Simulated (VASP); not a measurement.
# ZnS: band gap against strain

ZnS (zinc blende, F-43m, 20.135 Å³/atom at rest, cube axes along x, y and z) under a strain ε along a cube axis (axis z), the other axes held. PBE in VASP (plane waves, PAW), 480 eV, 10×10×10 Γ-centred mesh, Gaussian smearing 0.05 eV; ions are relaxed within the symmetry of each cell. Gaps are the smallest on the run's k-mesh, which can miss an edge that lies off it, without spin-orbit coupling; in all rows the valence edge lies at Γ and the conduction edge at Γ.

Here s stands for strain and Eg for gap.

| strain (%) | gap (eV) |
|---|---|
| -3.00 | ? |
| -1.50 | 2.056 |
| -1.00 | 2.046 |
| -0.50 | 2.035 |
| 0.00 | 2.025 |

Fit Eg against s with a straight line, and predict the withheld value at s = -3.00.

Means: s -0.75000, Eg 2.0405. About the means, the sum of products is -0.026000 and the sum of squares of s is 1.2500; the slope is their ratio. Least squares gives Eg = 2.0249 - 0.02080·s. Residuals (row less fit): -0.0001, 0.0003, -0.0003, 0.0001; standard error 0.0003 (degrees of freedom: 2). Over these rows the gap moves by -2.1 ± 0.03 eV per unit strain. At the withheld row, Eg = 2.0249 - 0.02080 × (-3.0) = 2.0873 eV. The calculation gives 2.089 eV, 0.0017 eV above the prediction (2.7 % of the range of Eg in the table). The row lies outside the fitted rows, so this is an extrapolation. The fitted rows scatter only by rounding.

Rows are the converged runs of the series near zero and its far end; series whose fitted rows scatter by over a few per cent of the range, as at a crossing or softening among them, aren't shown in this form. Most that stay on the fit to the last digits aren't either.
